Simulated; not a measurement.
**PBE against r2SCAN: AgI**

The reference is AgI in the wurtzite structure (space group P6_3mc, No. 186; a = 4.6852 Å, c = 7.6621 Å).

(Cell as relaxed with PBE.)

Levels (PAW): PBE (420 eV, no spin-orbit coupling); r2SCAN (500 eV, spin-orbit coupling left out).

Each level relaxes its own structure.

| quantity | PBE | r2SCAN |
|---|---|---|
| volume per atom | 36.41 Å³ | 35.57 Å³ |
| lattice parameter a | 4.685 Å | 4.651 Å |
| lattice parameter c | 7.662 Å | 7.597 Å |
| band gap | 1.37 eV | 1.86 eV |
| gap character | direct at Γ | direct at Γ |
| electron mass | 0.17 mₑ along c, 0.18 mₑ across | 0.19 mₑ along c, 0.21 mₑ across |

PBE's volume per atom lies 0.84 Å³ above r2SCAN's (2.4 %); PBE's lattice parameter a lies 0.0347 Å above r2SCAN's (0.7 %); PBE's lattice parameter c lies 0.065 Å above r2SCAN's (0.9 %); PBE's band gap lies 0.49 eV below r2SCAN's; the two agree on the gap character. Neither level is exact; r2SCAN is the comparison here, not a measurement.

With I present, leaving out spin-orbit coupling can change the band edges. Effective masses come from finite differences of ±0.01 Å⁻¹. Stability against distortions was not tested.
